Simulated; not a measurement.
Consider this model of amorphous Si₁₆O₂₄C₁₆H₄₀.

```xyz
96
Lattice="10.3942 -0.4764 0.8126 -0.4700 11.8237 0.1675 0.7794 0.1565 12.0870" Properties=species:S:1:pos:R:3 pbc="T T T"
Si     1.6059     5.1081     1.9000
Si     8.5674     1.7805     6.6476
Si     8.8660     0.0236     9.1500
Si     6.4864     7.2680    10.1712
Si     4.7945     0.5376     2.5562
Si     2.5809     6.1812    11.7726
Si     6.4600     8.8574     0.6699
Si     4.6751    10.4892     4.1229
Si    10.5750     2.8435     7.1627
Si     3.7381     3.2455     1.6800
Si     5.9328     4.2953    11.4269
Si     7.4280    11.0081     5.5871
Si     0.4553     7.8469     2.7325
Si     3.8828     8.7043     9.5632
Si     7.6764     6.1309     7.4877
Si     0.9514     2.5820     3.4826
O      6.2462     6.0421     6.6047
O      1.8336     6.4742     5.8605
O      6.3376     1.1452     2.3062
O      5.1781     3.4651     0.8675
O      3.6766    10.5289     5.4202
O      6.2766    10.5019     4.5574
O      0.7320     3.7732     2.3287
O      7.8769    10.5786    10.2774
O      2.3421     1.7151     3.2652
O      6.8072    11.1841     7.1148
O      8.6461     7.3125     6.8963
O     10.4128     5.2622    11.2387
O      9.4333     7.4821     4.3396
O      5.4268     8.1886     9.2999
O      0.0033     8.0909     1.1585
O      3.7499     8.8118    11.2211
O      1.1606     6.3543     2.8994
O      9.8443     4.3649     7.4475
O      3.8369     8.1446     6.7055
O      3.1932     4.7323     2.2090
O      8.5392     9.7854     5.7334
O      1.0371     3.3739     4.9362
O      7.2910     6.3462     9.0500
O      4.4001     4.1327    10.7569
C      8.6711     0.8575     4.9824
C      1.1121     5.4737    10.7899
C      4.1541     5.5841    10.7869
C      1.1422     9.9081    11.5960
C     10.0520     0.7464     4.2676
C      3.7487     2.0433     3.1171
C      2.8845     8.1430    12.0978
C      1.5742     8.8465    12.2823
C      6.3162     3.6569     6.3293
C      5.5315     6.1248    11.3194
C      7.6730     0.4811     7.7646
C      7.7134     3.4666     6.6924
C      5.6742     4.8455     6.2732
C      8.4884     4.4988     7.1607
C      8.3631     9.2973    10.1656
C      7.7899     8.2847    11.0838
H      9.7192    11.4627     8.7359
H      1.1300     3.1410     7.4781
H      8.5732     7.5419    11.3265
H      7.6507     5.5045     3.0538
H      7.5527     9.6862     1.2580
H      8.9947     1.2273    10.0257
H      9.3076     7.2105     5.2834
H      1.3191    10.7245     5.9991
H      8.4189     8.2716     6.8287
H      0.9975     6.1997     6.2835
H      8.7695     9.2460     4.9477
H      4.1529     2.4718     4.0483
H      6.3671     1.8948     1.6840
H      6.0105     9.8453    12.6326
H      2.6142     7.9713     0.9993
H      3.7033     9.6829     5.9485
H      2.7496     2.6716     0.7342
H      4.1602     0.0935     1.2667
H      2.8390     7.7199     9.1548
H      3.7165    10.0558     8.9838
H      1.4496     8.8601     3.1555
H      4.6416     4.9457     5.9363
H      5.7282     2.7832     6.0461
H      6.1712     7.7225     1.6002
H      7.0541     3.6601    10.6879
H     10.5597     9.8626    12.6142
H      1.7266     6.2391     4.9200
H      5.4741     6.5815    12.3177
H      3.1057     7.5397     6.4196
H      1.7710    10.3679    10.8389
H      7.4107     4.8004     2.9476
H      3.9755     5.8887     9.7427
H      4.5096     9.2148     3.3522
H      6.7659     0.9430     8.1890
H     10.6161    -0.1015     4.6892
H      0.5841    10.6173     6.1239
H      7.9494     1.3506     4.3093
H      9.8912     0.4813     3.2100
H      9.3378     9.1744     9.6890
H      4.6586     7.6250     6.6310
```

These are PBE, scalar-relativistic without spin-orbit coupling (plane waves to 420 eV, PAW) values and carry that method's errors. In the spin-polarised cell the level spacing at the Fermi energy can part levels of unlike spin.

It comes from a melt-quench run on a machine-learned potential (CHGNet), relaxed afterwards by DFT. O atoms were pushed apart under 1.9 Å during the dynamics, to hinder bonds among them. The hot cell started wider than the set density and was brought back towards it in steps. It is the lowest in DFT energy of 2 quenches. It is a model cell: composition and starting density were chosen by hand, and all elements were melted together. No dispersion term was used. Its density started from a set value of 1.20 and ended at 1.20 g/cm³. The simulated quench (nominally 420 K/ps over its main leg) is rapid and tends to freeze in more defects than a deposited or slowly cooled glass has. One small periodic cell is one sample of the glass; other quenches scatter about these values. The volume was held where the preparation left it and the shape relaxed, at a PBE pressure of 0.1 GPa. Cycles of charging lowered its energy after that relaxation.

Neighbours within Si-Si 2.60 Å, Si-O 1.92 Å, Si-C 2.19 Å, Si-H 1.72 Å, O-O 1.58 Å, O-C 1.68 Å, O-H 1.22 Å, C-C 1.78 Å, C-H 1.32 Å, H-H 0.90 Å count as bonded. Two cations that share two anions don't count as bonded, nor two that share one unless they lie closer than Si-Si 2.38 Å, Si-C 2.00 Å, C-C 1.63 Å.

Give the coordination numbers, mean bond lengths and angles.


| Property | Result |
|---|---|
| Mean coordination of Si | 4.00 (16 with 4) |
| Mean coordination of O | 1.96 (1 with 1, 23 with 2) |
| Mean coordination of C | 3.44 (1 with 2, 7 with 3, 8 with 4) |
| Mean coordination of H | 1.00 (40 with 1) |
| Mean Si-O bond | 1.659 Å (spread 0.018 Å, 29 counted) |
| Mean Si-C bond | 1.903 Å (spread 0.036 Å, 16 counted) |
| Mean C-C bond | 1.454 Å (spread 0.086 Å, 8 counted) |
| Mean C-H bond | 1.099 Å (spread 0.007 Å, 14 counted) |
| Bond angle at Si | mean 109.4°, spread 6.7° |
| Bond angle at O | mean 123.6°, spread 12.9° |
| Bond angle at C | mean 112.9°, spread 8.2° |

Which atoms depart from the most common coordination of their element?

O28 has 1 (C42 1.18 Å); C42 has 2 (O28 1.18 Å, Si6 1.90 Å); C44 has 3 (H86 1.09 Å, H82 1.09 Å, C48 1.34 Å); C48 has 3 (C44 1.34 Å, O31 1.38 Å, C47 1.50 Å); C49 has 3 (H79 1.09 Å, C53 1.35 Å, C52 1.46 Å); C52 has 3 (C54 1.37 Å, C49 1.46 Å, Si2 1.89 Å); C53 has 3 (H78 1.09 Å, C49 1.35 Å, O17 1.37 Å); C54 has 3 (C52 1.37 Å, O34 1.39 Å, Si15 1.85 Å); C55 has 3 (H95 1.09 Å, O24 1.37 Å, C56 1.48 Å).

The cell holds free molecules, among them 2 H2 and 2 H2O.
